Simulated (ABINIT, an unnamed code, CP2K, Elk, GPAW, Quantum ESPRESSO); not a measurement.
# MgSe (F-43m, 2 atoms in the cell) computed with different codes at matched settings

Self-consistent single point, at a second geometry (lattice scaled by 0.98). First geometry:

```yaml
crystal:
  lattice:
    - [0.00000, 2.96893, 2.96893]
    - [2.96893, 0.00000, 2.96893]
    - [2.96893, 2.96893, 0.00000]
  atoms:
    - { symbol: Mg, position: [0.00000, 0.00000, 0.00000] }
    - { symbol: Se, position: [0.25000, 0.25000, 0.25000] }
```

Shared settings, as the unnamed code writes them: kpoints.mp_grid.grid = 7 7 7; scf.occupations.method = fixed. Potentials and cutoffs stand in the table.

| code | model | ΔF from the first geometry (meV/atom) | pressure (GPa) | gap on the mesh (eV) | cutoff |
|---|---|---|---|---|---|
| Quantum ESPRESSO | PBEsol, PseudoDojo standard norm-conserving (PBESOL) pseudopotentials | 14.9 | 3.21 | 2.773 | 90 Ry |
| ABINIT | PBEsol, norm-conserving pseudopotentials (PseudoDojo nc-sr-04 PBEsol standard) | 14.9 | 3.25 | 2.773 | 43 Ha |
| Elk | PBEsol, all-electron FP-LAPW, Elk's shipped species files, APW+lo basis with extra local orbitals | 24.4 | – | 2.734 | rgkmax 7.5 |
| GPAW | PBEsol, GPAW PAW datasets PBEsol (made by gpaw-setup) | 15.5 | 3.33 | 2.789 | 850 eV |
| unnamed code | PBEsol, PAW files made with PBE | 14.6 | 3.22 | 2.779 | 420 eV |
| CP2K | PBEsol, GPW, TZVP-MOLOPT-SR-GTH basis, GTH-PBE potentials (GTH_POTENTIALS) | 37.7 | 5.75 | 2.631 | grid 400 Ry |

A dash marks a value that a program does not give, or that is left out as unsure.

Gaps are read on the mesh.

The spread over the programs that give each value: ΔF from the first geometry within 23.1 meV/atom; pressure within 2.54 GPa; gap on the mesh within 0.158 eV.

CP2K uses small atom-centred bases, whose incompleteness enters pressures, forces and empty levels differently from a plane-wave cutoff. Elk treats all electrons, but the usual bases taken here (sphere radii, linearisation, local orbitals, empty states) were not tested for convergence, so the values are no reference for the others. The unnamed code's pressure is given at a fixed set of plane waves, as the other plane-wave codes print theirs. In the pressure, CP2K (by 2.51) lies more than 1 GPa from the median of the plane-wave programs. In the gap, CP2K (by 0.145) lies more than 0.12 eV from the median of the plane-wave programs.

The starting cell comes from a database of computed structures (which also holds hypothetical and non-ambient phases and stackings), without a prior relaxation at this level. For this run, on top of that: lattice scaled by 0.98.

Left out of this page: FLEUR (with a known weakness of the program); SIESTA (unsound by tests on forces, stress, charge or solver warnings).

Keys are those of the unnamed code.
